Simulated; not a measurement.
Starting geometry of a relaxation of a model of amorphous Si24O47H2, as a machine-learned potential (CHGNet) left it. It is a model cell: composition and starting density were chosen by hand, and all elements were melted together. Formal charges leave 4 electrons over.

```yaml
crystal:
  lattice:
    - [10.45996, 0.00000, 0.00000]
    - [0.00000, 10.45996, 0.00000]
    - [0.00000, 0.00000, 10.45996]
  atoms:
    - { symbol: Si, position: [0.66774, 0.90538, 0.87829] }
    - { symbol: Si, position: [0.28564, 0.71523, 0.61424] }
    - { symbol: Si, position: [0.73865, 0.72834, 0.27588] }
    - { symbol: Si, position: [0.55942, 0.63286, 0.97806] }
    - { symbol: Si, position: [0.18548, 0.43406, 0.54103] }
    - { symbol: Si, position: [0.65403, 0.94123, 0.59812] }
    - { symbol: Si, position: [0.96985, 0.85377, 0.88507] }
    - { symbol: Si, position: [0.64819, 0.99493, 0.14960] }
    - { symbol: Si, position: [0.49084, 0.78751, 0.41901] }
    - { symbol: Si, position: [0.29048, 0.65994, 0.90503] }
    - { symbol: Si, position: [0.86670, 0.18494, 0.25124] }
    - { symbol: Si, position: [0.09199, 0.04684, 0.08767] }
    - { symbol: Si, position: [0.83593, 0.72297, 0.52550] }
    - { symbol: Si, position: [0.94281, 0.35598, 0.67070] }
    - { symbol: Si, position: [0.01559, 0.54762, 0.90656] }
    - { symbol: Si, position: [0.05718, 0.87145, 0.61225] }
    - { symbol: Si, position: [0.69033, 0.46827, 0.58517] }
    - { symbol: Si, position: [0.17787, 0.46645, 0.25440] }
    - { symbol: Si, position: [0.55242, 0.43561, 0.83008] }
    - { symbol: Si, position: [0.36786, 0.69620, 0.17299] }
    - { symbol: Si, position: [0.24442, 0.27378, 0.02517] }
    - { symbol: Si, position: [0.89863, 0.10853, 0.54234] }
    - { symbol: Si, position: [0.90030, 0.48489, 0.18154] }
    - { symbol: Si, position: [0.35952, 0.08461, 0.19717] }
    - { symbol: O, position: [0.29405, 0.73670, 0.77063] }
    - { symbol: O, position: [0.54608, 0.92309, 0.48225] }
    - { symbol: O, position: [0.98500, 0.10761, 0.18376] }
    - { symbol: O, position: [0.84956, 0.77124, 0.37698] }
    - { symbol: O, position: [0.27613, 0.58117, 0.21873] }
    - { symbol: O, position: [0.73426, 0.10864, 0.21345] }
    - { symbol: O, position: [0.20145, 0.83693, 0.56399] }
    - { symbol: O, position: [0.78922, 0.59517, 0.20691] }
    - { symbol: O, position: [0.49710, 0.00735, 0.19208] }
    - { symbol: O, position: [0.78943, 0.37024, 0.65365] }
    - { symbol: O, position: [0.85422, 0.33646, 0.20829] }
    - { symbol: O, position: [0.13462, 0.16326, 0.98960] }
    - { symbol: O, position: [0.17366, 0.55811, 0.91719] }
    - { symbol: O, position: [0.60012, 0.95570, 0.74568] }
    - { symbol: O, position: [0.97442, 0.73968, 0.59227] }
    - { symbol: O, position: [0.02927, 0.51652, 0.26581] }
    - { symbol: O, position: [0.03031, 0.92346, 0.01239] }
    - { symbol: O, position: [0.64436, 0.00702, 0.99385] }
    - { symbol: O, position: [0.18396, 0.35589, 0.14527] }
    - { symbol: O, position: [0.70744, 0.85206, 0.18369] }
    - { symbol: O, position: [0.22286, 0.41072, 0.39194] }
    - { symbol: O, position: [0.61288, 0.39560, 0.47115] }
    - { symbol: O, position: [0.21862, 0.57856, 0.58812] }
    - { symbol: O, position: [0.05476, 0.90511, 0.76478] }
    - { symbol: O, position: [0.38949, 0.79292, 0.29562] }
    - { symbol: O, position: [0.30380, 0.74840, 0.03558] }
    - { symbol: O, position: [0.98504, 0.43957, 0.79760] }
    - { symbol: O, position: [0.89182, 0.18315, 0.40523] }
    - { symbol: O, position: [0.78506, 0.57769, 0.52767] }
    - { symbol: O, position: [0.73170, 0.80645, 0.60383] }
    - { symbol: O, position: [0.61017, 0.70138, 0.36374] }
    - { symbol: O, position: [0.36865, 0.19618, 0.08606] }
    - { symbol: O, position: [0.75204, 0.05891, 0.56949] }
    - { symbol: O, position: [0.59286, 0.51765, 0.69751] }
    - { symbol: O, position: [0.42204, 0.71505, 0.53920] }
    - { symbol: O, position: [0.60583, 0.76642, 0.91738] }
    - { symbol: O, position: [0.42914, 0.57909, 0.89923] }
    - { symbol: O, position: [0.27030, 0.32774, 0.61826] }
    - { symbol: O, position: [0.94572, 0.49456, 0.03334] }
    - { symbol: O, position: [0.03139, 0.41411, 0.55611] }
    - { symbol: O, position: [0.95608, 0.19907, 0.65853] }
    - { symbol: O, position: [0.22586, 0.00222, 0.16253] }
    - { symbol: O, position: [0.64874, 0.51106, 0.94286] }
    - { symbol: O, position: [0.99768, 0.98834, 0.52936] }
    - { symbol: O, position: [0.82171, 0.89363, 0.86300] }
    - { symbol: O, position: [0.51076, 0.64634, 0.12560] }
    - { symbol: O, position: [0.97104, 0.69665, 0.88756] }
    - { symbol: H, position: [0.60418, 0.44107, 0.39061] }
    - { symbol: H, position: [0.26926, 0.33025, 0.71098] }
```

All values below come from PBE, scalar-relativistic without spin-orbit coupling (plane waves to 420 eV, PAW). Sampling: the zone centre alone; Fermi-Dirac width 0.02 eV; no spin polarisation. The cell may change its shape at fixed volume.

Neighbours within Si-Si 2.60 Å, Si-O 1.98 Å, Si-H 1.70 Å, O-O 1.58 Å, O-H 1.16 Å, H-H 0.90 Å count as bonded. Two cations that share two anions don't count as bonded, nor two that share one unless they lie closer than Si-Si 2.38 Å.

Question: What does the relaxation do?

Answer: The energy falls by 17 meV/atom in 24 steps, and the largest force component goes from 1.09 to 0.024 eV/Å. The run converged. Stress components of up to 1.0 GPa stay. Mean coordination at one set of cut-offs (metal atoms count anions alone where O, N, F or Cl are present): Si 3.83 to 3.83, O 2.00 to 2.00, H 1.00 to 1.00. A later run seeded with moments lost them.

Question: Which 12 atoms move most, and how (Å, apart from the cell's own change and a common shift)?

Answer: 
```tsv
atom	dx	dy	dz
Si19	0.81	-0.54	0.02
O34	0.08	-0.21	-0.49
O58	0.27	-0.39	0.10
Si24	0.10	-0.02	-0.44
H72	-0.27	0.21	0.01
O42	-0.23	-0.19	0.11
O37	-0.21	0.22	-0.06
O51	-0.26	0.09	-0.09
Si21	0.02	0.13	-0.26
O71	-0.27	0.02	0.01
O67	-0.18	-0.14	0.10
O25	-0.01	0.20	0.12
```
